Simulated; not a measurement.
# Response to strain in PbF2

The parent structure is PbF₂ in the fluorite structure (space group Fm-3m, No. 225; a = 5.899 Å). Axes: x, y, z lie along the cube axes.

Strains are applied to the cell and any free atomic positions relax; under biaxial strain the out-of-plane vector relaxes too.

All numbers come from Kohn–Sham DFT with the PBEsol functional, run with PAW and 420 eV plane waves, no SOC.

```csv
"biaxial strain, plane normal [001], relaxed out of plane (%)",out-of-plane strain (%)
0,0.00
0.5,-0.52
1,?
1.5,-1.52
2,-2.00
2.5,-2.48
3,-2.94
```

Problem. Fit ε⊥ = −νε + γε² (strains in %) to the rows shown and predict the withheld row.

Solution. Least squares on the printed values gives ν = 1.05 (the biaxial Poisson response) and γ = 0.022 (largest residual 0.00 %); this predicts -1.02 %, and the run gives -1.02 %, in agreement.

Stability against distortions was not tested.
